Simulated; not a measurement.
Ba: response to strain

The parent structure is Ba in the bcc (W type) structure (space group Im-3m, No. 229; relaxed with 0.1 eV smearing).

```xyz
1
Lattice="-2.4409 2.4409 2.4409 2.4409 -2.4409 2.4409 2.4409 2.4409 -2.4409" Properties=species:S:1:pos:R:3 pbc="T T T"
Ba     0.0000     0.0000     0.0000
```

Cartesian axes are those of the cell as printed.

Strains are applied to the cell and any free atomic positions relax; under biaxial strain the out-of-plane vector relaxes too.

Computed with PBEsol (PAW, spin-orbit coupling left out).

Notes on the quantities. energy relative to the base: free energy F.

```json
[
 {"biaxial strain, plane normal [001], relaxed out of plane (%)": "-3", "energy relative to the base (meV/atom)": "3.4"},
 {"biaxial strain, plane normal [001], relaxed out of plane (%)": "-2.5", "energy relative to the base (meV/atom)": "2.4"},
 {"biaxial strain, plane normal [001], relaxed out of plane (%)": "-2", "energy relative to the base (meV/atom)": "1.6"},
 {"biaxial strain, plane normal [001], relaxed out of plane (%)": "-1.5", "energy relative to the base (meV/atom)": "0.9"},
 {"biaxial strain, plane normal [001], relaxed out of plane (%)": "-1", "energy relative to the base (meV/atom)": "0.4"},
 {"biaxial strain, plane normal [001], relaxed out of plane (%)": "-0.5", "energy relative to the base (meV/atom)": "?"},
 {"biaxial strain, plane normal [001], relaxed out of plane (%)": "0", "energy relative to the base (meV/atom)": "0.0"}
]
```

Question: Fit ΔE = Aε² + Bε³ (ε in %) to the rows shown and predict the withheld row.

Answer: Least squares on the printed values gives A = 0.429 and B = 0.017 meV/atom (largest residual 0.0 meV/atom); this predicts 0.1 meV/atom, and the run gives 0.1 meV/atom, in agreement.

Whether these cells are dynamically stable was not tested.
